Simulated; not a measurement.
Consider ZrS2 in the CdI2 type structure (space group P-3m1, No. 164; a = 3.5781 Å, c = 5.5401 Å; layered, stacked along the Cartesian z axis). Axes: x lies along a and z along c of the hexagonal cell.

Structures relaxed with PBEsol-D3(BJ), spin-orbit coupling left out.

Base:

Simulated powder pattern, Cu Kα1, λ = 1.54056 Å (kinematic, ideal powder, no thermal factors, no anomalous dispersion; the 14 strongest lines at most, above 2 %, up to 2θ = 90°):

| 2θ (°) | I/Imax (%) | hkl |
|---|---|---|
| 15.98 | 60 | (001) |
| 28.79 | 20 | (100) |
| 33.10 | 100 | (011) |
| 43.80 | 56 | (102) |
| 49.30 | 5.2 | (003) |
| 51.01 | 28 | (110) |
| 53.80 | 15 | (111) |
| 58.10 | 15 | (103) |
| 62.16 | 15 | (201) |
| 69.45 | 14 | (022) |
| 73.66 | 9.2 | (113) |
| 80.93 | 5.9 | (023) |
| 84.48 | 13 | (121) |
| 89.39 | 11 | (114) |

After one change:

Simulated powder pattern, Cu Kα1, λ = 1.54056 Å (kinematic, ideal powder, no thermal factors, no anomalous dispersion; the 14 strongest lines at most, above 2 %, up to 2θ = 90°):

```
2θ (°)  I/Imax (%)
------  ----------
16.40           54
28.79           20
33.31          100
44.46           54
50.66          5.3
51.01           28
53.94           14
59.31           13
62.29           15
69.94           14
74.74          9.8
76.96          3.4
81.97          5.3
84.59           13
```

What was done to the base?
A. uniaxial strain ε_zz = −2.00 %
B. uniaxial strain ε_zz = −2.50 %
C. uniaxial strain ε_zz = +2.00 %
D. uniaxial strain ε_zz = +1.50 %

B, uniaxial strain ε_zz = −2.50 %. Its volume per atom is 19.96 Å³ against 20.48 Å³, and its space group is P-3m1 (No. 164).

Stability against distortions was not tested.
